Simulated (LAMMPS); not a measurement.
Atomistic model of a symmetric tilt boundary about [001] in Ni (fcc), boundary plane (430) of one grain on (4-30) of the other.

Computed with classical force field (static), pair style adp, file Ni.adp, run in LAMMPS.

Starting crystal:

Ni is modelled in the cubic space group Fm-3m (No. 225), the fcc (Cu type) structure, Pearson symbol cF4. Cell: a = 3.520 Å, b = 3.520 Å, c = 3.520 Å, α = 90.00°, β = 90.00°, γ = 90.00°. Ni on 4a has 12 Ni at 2.489 Å (cuboctahedral). (Neighbours: up to the widest gap in distance over summed covalent radii, below 1.35, at either atom.)

Q: Estimate the disorientation (full cubic symmetry), the largest excess energy of an atom for this model.

A: disorientation (full cubic symmetry): 16.26 °; largest excess energy of an atom: 0.34 eV.
